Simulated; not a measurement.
Start of a relaxation of bcc Mo (0 0 1) on zinc-blende InSb (0 0 1) (film strained to the substrate, started from cuts of the bulks and a machine-learned relaxation; slabs In4Sb4 and Mo12, which can lie off the formulas), prepared with a machine-learned potential:

```yaml
crystal:
  lattice:
    - [4.69343, 0.00000, 0.00847]
    - [0.00000, 4.69343, -0.11171]
    - [-1.09583, -0.55044, 21.28181]
  atoms:
    - { symbol: In, position: [0.09311, 0.01733, 0.25620] }
    - { symbol: In, position: [0.51575, 0.25778, 0.11069] }
    - { symbol: In, position: [0.38560, 0.12016, 0.53039] }
    - { symbol: In, position: [0.48528, 0.50550, 0.40878] }
    - { symbol: Sb, position: [0.03114, 0.49911, 0.17741] }
    - { symbol: Sb, position: [0.50263, 0.74510, 0.02733] }
    - { symbol: Sb, position: [0.89280, 0.62721, 0.53672] }
    - { symbol: Sb, position: [0.61145, 0.98966, 0.33718] }
    - { symbol: Mo, position: [0.92831, 0.66033, 0.67814] }
    - { symbol: Mo, position: [0.42741, 0.15964, 0.67711] }
    - { symbol: Mo, position: [0.90722, 0.14489, 0.61307] }
    - { symbol: Mo, position: [0.40943, 0.64134, 0.61386] }
    - { symbol: Mo, position: [0.96366, 0.69573, 0.81839] }
    - { symbol: Mo, position: [0.46250, 0.19582, 0.81853] }
    - { symbol: Mo, position: [0.94739, 0.17963, 0.75081] }
    - { symbol: Mo, position: [0.44680, 0.67961, 0.75075] }
    - { symbol: Mo, position: [0.98872, 0.72669, 0.95213] }
    - { symbol: Mo, position: [0.49129, 0.22835, 0.95511] }
    - { symbol: Mo, position: [0.97894, 0.21320, 0.89108] }
    - { symbol: Mo, position: [0.47886, 0.71293, 0.88942] }
```

These are PBE (plane waves to 420 eV, PAW) values and carry that method's errors. No spin–orbit coupling; the runs are not spin-polarised. Its k-point mesh 7×7×1, Fermi–Dirac width 0.05 eV.

Held fixed: cell quantities a, b, gamma; free forces relaxed under 0.04 eV/Å.

Question: What does it relax into, and how much energy is released?

Answer: The energy falls by 2.078 eV, and the end has space group P1. The thin InSb layer does not stay zinc-blende: its In and Sb atoms, which alternate in height through most of the starting layer, end side by side in shared layers.

```yaml
crystal:
  lattice:
    - [4.69227, -0.00124, -0.10443]
    - [0.00123, 4.69475, 0.00818]
    - [-1.60385, -0.05388, 19.32344]
  atoms:
    - { symbol: In, position: [0.45091, 0.75108, 0.22128] }
    - { symbol: In, position: [0.07907, 0.25061, 0.07664] }
    - { symbol: In, position: [0.30561, 0.24906, 0.50076] }
    - { symbol: In, position: [0.46592, 0.25029, 0.36053] }
    - { symbol: Sb, position: [0.05805, 0.25071, 0.22532] }
    - { symbol: Sb, position: [0.57602, 0.75064, 0.07057] }
    - { symbol: Sb, position: [0.81679, 0.74925, 0.50926] }
    - { symbol: Sb, position: [0.85699, 0.75001, 0.35462] }
    - { symbol: Mo, position: [0.88818, 0.74972, 0.66876] }
    - { symbol: Mo, position: [0.38852, 0.24972, 0.66816] }
    - { symbol: Mo, position: [0.85762, 0.24951, 0.59692] }
    - { symbol: Mo, position: [0.35725, 0.74947, 0.59690] }
    - { symbol: Mo, position: [0.96228, 0.74996, 0.82699] }
    - { symbol: Mo, position: [0.46312, 0.24988, 0.82699] }
    - { symbol: Mo, position: [0.92718, 0.24986, 0.75203] }
    - { symbol: Mo, position: [0.42727, 0.74987, 0.75216] }
    - { symbol: Mo, position: [0.03267, 0.75018, 0.98156] }
    - { symbol: Mo, position: [0.53161, 0.25021, 0.98230] }
    - { symbol: Mo, position: [0.00187, 0.24998, 0.91070] }
    - { symbol: Mo, position: [0.50133, 0.74998, 0.91064] }
```
